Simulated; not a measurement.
Sr, alloy series

The reference is Sr in the fcc (Cu type) structure (space group Fm-3m, No. 225).

```
CELL_PARAMETERS angstrom
      0.00000     2.96126     2.96126
      2.96126     0.00000     2.96126
      2.96126     2.96126     0.00000
ATOMIC_POSITIONS crystal
  Sr 0.00000 0.00000 0.00000
```

The other end (x = 1) is Ca in the fcc (Cu type) structure (space group Fm-3m, No. 225): 40.58 Å³/atom, gap zero.

Ca replaces a fraction x of Sr; each row is one arrangement (x, atoms in the cell, starting space group or random), fully relaxed.

All numbers come from PBEsol, PAW, 420 eV (no SOC).

Notes on the quantities. mixing energy: to 0.01 eV only: unlike meshes or grids; deviation of the volume from the linear: Vegard-type) interpolation.

```csv
change,mixing energy,shortest interatomic distance,deviation of the volume from the linear
base,–,4.188 Å,–
"x(Ca) = 0.25, 4 atoms, C2/m",+0.01 eV/atom,4.054 Å,-0.3 %
"x(Ca) = 0.25, 4 atoms, R-3m",+0.02 eV/atom,(withheld),-0.2 %
"x(Ca) = 0.5, 4 atoms, R-3m",+0.02 eV/atom,3.847 Å,-0.5 %
"x(Ca) = 0.5, 4 atoms, P4/nmm",+0.01 eV/atom,(withheld),-0.4 %
"x(Ca) = 0.5, 4 atoms, Pmmn",+0.01 eV/atom,3.928 Å,(withheld)
"x(Ca) = 0.667, 3 atoms, I4/mmm",+0.01 eV/atom,3.839 Å,-0.4 %
"x(Ca) = 0.75, 4 atoms, C2/m",+0.01 eV/atom,(withheld),-0.4 %
```

Q: Some entries are withheld; estimate them.

A: 
- x(Ca) = 0.25, 4 atoms, R-3m, shortest interatomic distance: 4.016 Å
- x(Ca) = 0.5, 4 atoms, P4/nmm, shortest interatomic distance: 3.808 Å
- x(Ca) = 0.5, 4 atoms, Pmmn, deviation of the volume from the linear: -0.7 %
- x(Ca) = 0.75, 4 atoms, C2/m, shortest interatomic distance: 3.888 Å

Each cell is one ordered arrangement of few atoms, which overstates ordering effects compared with a random alloy. Whether these cells are dynamically stable was not tested.
